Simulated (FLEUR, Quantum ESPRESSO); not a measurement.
A FLEUR input for a self-consistent single point of Hf (P1, 4 atoms in the cell) (DFT, PBE, all-electron FLAPW (FLEUR), scalar-relativistic valence):

Input of the input generator:

```
scf Hf
&input film=f /
6.0134145213 0.0000000332 0.0000000000
-3.0067072894 5.2077697224 0.0000000000
0.0000000000 0.0000000000 19.3482028119
1.0
1.0 1.0 1.0

4
72 0.0108580000 0.0023110000 -0.0074750000
72 0.0008100000 0.0024220000 0.4974680000
72 0.3377790000 0.6702200000 0.2543280000
72 0.6505540000 0.3250470000 0.7556790000

&comp jspins=1 /
&kpt div1=7 div2=7 div3=2 gamma=t /
&end /
```

```xml
<?xml version="1.0" encoding="UTF-8" standalone="no"?>
<fleurInput fleurInputVersion="0.39">
   <comment>
      scf Hf                                                                                              
   </comment>
   <calculationSetup>
      <cutoffs Kmax="3.8" Gmax="15.2" GmaxXC="15.2" numbands="0"/>
      <scfLoop itmax="100" minDistance="0.00001" maxIterBroyd="99" imix="Anderson" alpha="0.05" precondParam="0.0" spinf="2.0"/>
      <coreElectrons ctail="T" frcor="F" kcrel="0" coretail_lmax="0"/>
      <xcFunctional name="pbe" relativisticCorrections="F"/>
      <magnetism jspins="1"/>
      <soc l_soc="F" theta="0.0" phi="0.0" spav="F"/>
      <expertModes spex="0" secvar="F"/>
      <geometryOptimization l_f="T" forcealpha="1.0" forcemix="BFGS" epsdisp="0.00001" epsforce="0.00001"/>
      <ldaU l_linMix="F" mixParam="0.05" spinf="1.0"/>
   </calculationSetup>
   <cell>
      <bzIntegration valenceElectrons="104.0" mode="hist" fermiSmearingEnergy="0.00183747">
         <kPointListSelection listName="default-1"/>
         <!-- k-points included here -->
         <xi:include xmlns:xi="http://www.w3.org/2001/XInclude" href="kpts.xml"> </xi:include>
      </bzIntegration>
      <!-- symmetry operations included here -->
      <xi:include xmlns:xi="http://www.w3.org/2001/XInclude" href="sym.xml"> </xi:include>
      <bulkLattice scale="1.0">
         <bravaisMatrix>
            <row-1>    6.0134145212999996     0.0000000332000000     0.0000000000000000</row-1>
            <row-2>   -3.0067072894000000     5.2077697224000001     0.0000000000000000</row-2>
            <row-3>    0.0000000000000000     0.0000000000000000    19.3482028118999985</row-3>
         </bravaisMatrix>
      </bulkLattice>
   </cell>
   <atomSpecies>
      <species name="Hafnium (Hf)" element="Hf" atomicNumber="72">
         <mtSphere radius="2.64" gridPoints="913" logIncrement="0.015"/>
         <atomicCutoffs lmax="10" lnonsphr="8"/>
         <electronConfig flipSpins="F">
            <coreConfig>(1s1/2) (2s1/2) (2p1/2) (2p3/2) (3s1/2) (3p1/2) (3p3/2) (4s1/2) (3d3/2) (3d5/2) (4p1/2) (4p3/2) (4d3/2) (4d5/2)</coreConfig>
            <valenceConfig>(5s1/2) (5p1/2) (5p3/2) (6s1/2) (4f5/2) (4f7/2) (5d3/2) (5d5/2)</valenceConfig>
            <stateOccupation state="(5d3/2)" spinUp="0.4" spinDown="0.4"/>
            <stateOccupation state="(5d5/2)" spinUp="0.6" spinDown="0.6"/>
         </electronConfig>
         <energyParameters s="6" p="6" d="5" f="5"/>
         <lo type="SCLO" l="0" n="5" eDeriv="0"/>
         <lo type="SCLO" l="1" n="5" eDeriv="0"/>
         <lo type="SCLO" l="3" n="4" eDeriv="0"/>
      </species>
   </atomSpecies>
   <atomGroups>
      <atomGroup species="Hafnium (Hf)">
         <relPos label="                   1">.0108580000 .0023110000 -.0074750000</relPos>
         <force calculate="T" relaxXYZ="TTT"/>
      </atomGroup>
      <atomGroup species="Hafnium (Hf)">
         <relPos label="                   2">.0008100000 .0024220000 .4974680000</relPos>
         <force calculate="T" relaxXYZ="TTT"/>
      </atomGroup>
      <atomGroup species="Hafnium (Hf)">
         <relPos label="                   3">.3377790000 -.3297800000 .2543280000</relPos>
         <force calculate="T" relaxXYZ="TTT"/>
      </atomGroup>
      <atomGroup species="Hafnium (Hf)">
         <relPos label="                   4">-.3494460000 .3250470000 -.2443210000</relPos>
         <force calculate="T" relaxXYZ="TTT"/>
      </atomGroup>
   </atomGroups>
   <output dos="F" band="F" slice="F">
      <checks vchk="F" cdinf="F"/>
      <bandDOS minEnergy="-.5*Htr" maxEnergy="0.5*Htr" sigma="0.015" storeEVData="T"/>
      <vacuumDOS vacdos="F" integ="F" star="F" nstars="0" locx1="0.0" locy1="0.0" locx2="0.0" locy2="0.0" nstm="0" tworkf="0.0"/>
      <unfoldingBand unfoldBand="F" supercellX="1" supercellY="1" supercellZ="1"/>
      <plotting iplot="0" polar="F">
         <plot TwoD="T" vec1="  1.0  0.0  0.0" vec2="  0.0  1.0  0.0" vec3="  0.0  0.0  1.0" zero="  0.0  0.0  0.0" file="plot"/>
      </plotting>
      <chargeDensitySlicing numkpt="0" minEigenval="0.0" maxEigenval="0.0" nnne="0" pallst="F"/>
      <specialOutput eonly="F"/>
      <magneticCircularDichroism mcd="F" energyLo="-10.0" energyUp="0.0"/>
   </output>
  <!-- We include the file relax.xml here to enable relaxations (see documentation) -->
  <xi:include xmlns:xi="http://www.w3.org/2001/XInclude" href="relax.xml"> <xi:fallback/> </xi:include>
</fleurInput>
```

Problem. Give the Quantum ESPRESSO input for the same structure, mesh, smearing and functional.

Solution. One input that does it (others would too):

```fortran
&CONTROL
  calculation = 'scf',
  prefix = 'hf',
  outdir = './tmp',
  pseudo_dir = './',
  tprnfor = .true.,
  tstress = .true.,
/
&SYSTEM
  ibrav = 0,
  nat = 4,
  ntyp = 1,
  ecutwfc = 60,
  occupations = 'smearing',
  smearing = 'fermi-dirac',
  degauss = 0.0036749,
/
&ELECTRONS
  conv_thr = 1.0e-11,
/
ATOMIC_SPECIES
Hf   178.4900  Hf-sp.oncvpsp.upf
CELL_PARAMETERS {angstrom}
   3.182162000     0.000000000     0.000000000
  -1.591081000     2.755833000     0.000000000
   0.000000000     0.000000000    10.238628000
ATOMIC_POSITIONS {crystal}
Hf    0.010858000    0.002311000   -0.007475000
Hf    0.000810000    0.002422000    0.497468000
Hf    0.337779000    0.670220000    0.254328000
Hf    0.650554000    0.325047000    0.755679000
K_POINTS {automatic}
7 7 2  0 0 0
```

Basis settings and potentials, where a program has them, do not carry over. This input uses DFT, PBE, plane waves, SSSP 1.1.2 efficiency (PBE) pseudopotentials.

The starting cell was generated: these elements placed on a structure prototype, without a prior relaxation; it need not be a known phase or ordering of this composition. Its atoms were displaced at random from the sites of space group no. 194.
